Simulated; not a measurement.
Cell and atoms of amorphous Si₂₄O₄₈Ti: The frame is taken from the quench, at a set temperature of 300 K (mean kinetic temperature of the stretch 344 K), run with the CHGNet potential and a short-range wall. O atoms were pushed apart under 1.9 Å during the dynamics, to hinder bonds among them. The volume is set by the preparation, not predicted. It is a model cell: composition and starting density were chosen by hand, and all elements were melted together. Formal charges leave 4 electrons over. The stretch lasted under a few ps.

```yaml
crystal:
  lattice:
    - [10.32443, 0.00000, 0.00000]
    - [0.00000, 10.32443, 0.00000]
    - [0.00000, 0.00000, 10.32443]
  atoms:
    - { symbol: Si, position: [0.65599, 0.36276, 0.19047] }
    - { symbol: Si, position: [0.57839, 0.76028, 0.48778] }
    - { symbol: Si, position: [0.74686, 0.52162, 0.95522] }
    - { symbol: Si, position: [0.56575, 0.61064, 0.26861] }
    - { symbol: Si, position: [0.80982, 0.39375, 0.69056] }
    - { symbol: Si, position: [0.42741, 0.38354, 0.34486] }
    - { symbol: Si, position: [0.99606, 0.59596, 0.07711] }
    - { symbol: Si, position: [0.28980, 0.80619, 0.47307] }
    - { symbol: Si, position: [0.13562, 0.34673, 0.41144] }
    - { symbol: Si, position: [0.62066, 0.94821, 0.95037] }
    - { symbol: Si, position: [0.83774, 0.13685, 0.56808] }
    - { symbol: Si, position: [0.51299, 0.68113, 0.99603] }
    - { symbol: Si, position: [0.81279, 0.13738, 0.11106] }
    - { symbol: Si, position: [0.83435, 0.65534, 0.57119] }
    - { symbol: Si, position: [0.96463, 0.33770, 0.93820] }
    - { symbol: Si, position: [0.22180, 0.78115, 0.97699] }
    - { symbol: Si, position: [0.26558, 0.94366, 0.22794] }
    - { symbol: Si, position: [0.04962, 0.63177, 0.37522] }
    - { symbol: Si, position: [0.00558, 0.09872, 0.31288] }
    - { symbol: Si, position: [0.35253, 0.10128, 0.00204] }
    - { symbol: Si, position: [0.57223, 0.26227, 0.59570] }
    - { symbol: Si, position: [0.17168, 0.26854, 0.71083] }
    - { symbol: Si, position: [0.42008, 0.30801, 0.81681] }
    - { symbol: Si, position: [0.74789, 0.89326, 0.68419] }
    - { symbol: O, position: [0.49757, 0.33457, 0.20700] }
    - { symbol: O, position: [0.49896, 0.60753, 0.12945] }
    - { symbol: O, position: [0.05725, 0.32262, 0.81233] }
    - { symbol: O, position: [0.65776, 0.38196, 0.67082] }
    - { symbol: O, position: [0.48682, 0.31045, 0.47544] }
    - { symbol: O, position: [0.23719, 0.88555, 0.59047] }
    - { symbol: O, position: [0.13211, 0.28748, 0.55854] }
    - { symbol: O, position: [0.83499, 0.42384, 0.84852] }
    - { symbol: O, position: [0.05813, 0.48204, 0.40933] }
    - { symbol: O, position: [0.69993, 0.40141, 0.03823] }
    - { symbol: O, position: [0.02404, 0.64334, 0.22189] }
    - { symbol: O, position: [0.13033, 0.99749, 0.29435] }
    - { symbol: O, position: [0.72693, 0.03482, 0.03025] }
    - { symbol: O, position: [0.28449, 0.36895, 0.75290] }
    - { symbol: O, position: [0.87735, 0.51801, 0.62622] }
    - { symbol: O, position: [0.63865, 0.88181, 0.56673] }
    - { symbol: O, position: [0.84906, 0.01517, 0.67271] }
    - { symbol: O, position: [0.35333, 0.89243, 0.34629] }
    - { symbol: O, position: [0.10519, 0.67591, 0.98328] }
    - { symbol: O, position: [0.27131, 0.35658, 0.33952] }
    - { symbol: O, position: [0.91846, 0.07700, 0.44587] }
    - { symbol: O, position: [0.73946, 0.23339, 0.21920] }
    - { symbol: O, position: [0.48688, 0.03200, 0.92966] }
    - { symbol: O, position: [0.88529, 0.21276, 0.98436] }
    - { symbol: O, position: [0.68552, 0.16282, 0.53906] }
    - { symbol: O, position: [0.04360, 0.25738, 0.31832] }
    - { symbol: O, position: [0.68322, 0.49984, 0.26538] }
    - { symbol: O, position: [0.18434, 0.88963, 0.86335] }
    - { symbol: O, position: [0.42329, 0.73232, 0.52153] }
    - { symbol: O, position: [0.88126, 0.26545, 0.64980] }
    - { symbol: O, position: [0.59228, 0.81535, 0.03085] }
    - { symbol: O, position: [0.45957, 0.53481, 0.35975] }
    - { symbol: O, position: [0.22048, 0.82983, 0.12948] }
    - { symbol: O, position: [0.83817, 0.76327, 0.68846] }
    - { symbol: O, position: [0.47817, 0.19160, 0.69778] }
    - { symbol: O, position: [0.68192, 0.64203, 0.53256] }
    - { symbol: O, position: [0.84265, 0.62109, 0.03066] }
    - { symbol: O, position: [0.93848, 0.70135, 0.45965] }
    - { symbol: O, position: [0.66718, 0.90239, 0.81392] }
    - { symbol: O, position: [0.19301, 0.70144, 0.41592] }
    - { symbol: O, position: [0.34948, 0.05911, 0.15529] }
    - { symbol: O, position: [0.61262, 0.59393, 0.89975] }
    - { symbol: O, position: [0.59889, 0.76154, 0.32013] }
    - { symbol: O, position: [0.91582, 0.05941, 0.19186] }
    - { symbol: O, position: [0.38127, 0.24746, 0.96070] }
    - { symbol: O, position: [0.20557, 0.12051, 0.73995] }
    - { symbol: O, position: [0.00380, 0.43805, 0.05014] }
    - { symbol: O, position: [0.37350, 0.71685, 0.94041] }
    - { symbol: Ti, position: [0.29552, 0.96980, 0.74254] }
```

Computed with PBE, scalar-relativistic without spin-orbit coupling (plane waves to 420 eV, PAW). Sampling: the zone centre alone; Fermi-Dirac width 0.02 eV; no spin polarisation.

Question: What static pressure (without the ions' kinetic part) does the frame have on this sampling and cutoff?

Answer: 1.05 GPa

Question: What forces act on the atoms?

Answer: 
```
atom     Fx     Fy     Fz
----  -----  -----  -----
Si1   -1.04   0.88  -1.79
Si2   -0.19  -0.96  -0.80
Si3   -2.21   0.79  -0.55
Si4    0.19   0.26   1.23
Si5   -0.21   0.98  -0.51
Si6    0.14  -1.24   0.54
Si7    1.05   1.33  -1.80
Si8    2.31  -0.01  -1.79
Si9   -1.42  -0.70   0.50
Si10  -1.27   1.02   2.26
Si11  -0.20  -1.75   0.67
Si12   1.58   1.15  -1.24
Si13  -0.87   0.53  -1.99
Si14  -0.09   1.32   0.14
Si15   0.08  -0.48  -1.99
Si16   0.64   0.62  -0.51
Si17  -0.23   1.31  -0.22
Si18   2.31   1.27   0.87
Si19   1.57   0.23   1.13
Si20  -0.71  -2.47  -1.68
Si21   1.17   0.08   0.03
Si22  -0.62   0.97   0.28
Si23   1.64   1.52   0.12
Si24   0.97   0.27  -0.71
O25    0.70  -0.15   1.02
O26   -0.36  -0.42   0.27
O27   -0.58  -0.30   1.24
O28   -1.08  -0.58  -0.97
O29   -0.46   0.62  -1.40
O30   -0.23   1.26   1.25
O31    0.33   0.17  -0.34
O32    0.43   0.76   1.21
O33    0.12  -0.25   0.44
O34   -0.85  -1.29   1.94
O35   -0.49  -0.05  -0.39
O36   -0.99   1.28   0.59
O37   -0.48  -0.05   0.29
O38    0.47  -0.38  -0.44
O39    0.49  -0.70   0.05
O40    0.18   0.68  -0.11
O41   -0.84   0.24  -0.44
O42   -0.75  -0.61   1.22
O43   -1.71  -1.93   0.50
O44    1.71   0.17  -0.19
O45    0.35   0.64  -0.26
O46    0.40  -0.41  -0.64
O47    0.63  -0.75   0.21
O48    0.36  -0.06   1.21
O49   -0.63   0.36  -0.42
O50   -0.16  -2.03  -0.42
O51    0.84   0.28   0.48
O52    1.07  -1.92   0.69
O53    1.97   0.31   0.29
O54    1.01  -1.24  -0.86
O55   -0.16  -0.16   0.03
O56   -0.27   0.92   0.21
O57    0.64   0.07  -0.80
O58   -0.01  -0.31  -0.41
O59   -0.91  -0.35   1.12
O60   -0.86   0.24  -0.82
O61    0.84   0.28  -0.20
O62   -1.01  -0.09   0.20
O63    0.33  -0.22  -0.90
O64   -2.53  -1.54  -1.07
O65    0.03  -0.21   1.11
O66    1.02   0.05   0.40
O67   -0.38  -1.82   1.59
O68    0.68  -0.40   0.26
O69   -0.06   1.65   0.05
O70   -0.20  -0.01  -0.69
O71    0.65   0.10   0.27
O72   -2.47   0.53  -0.46
Ti73  -1.35   0.69   1.89
```
(forces in eV/Å)
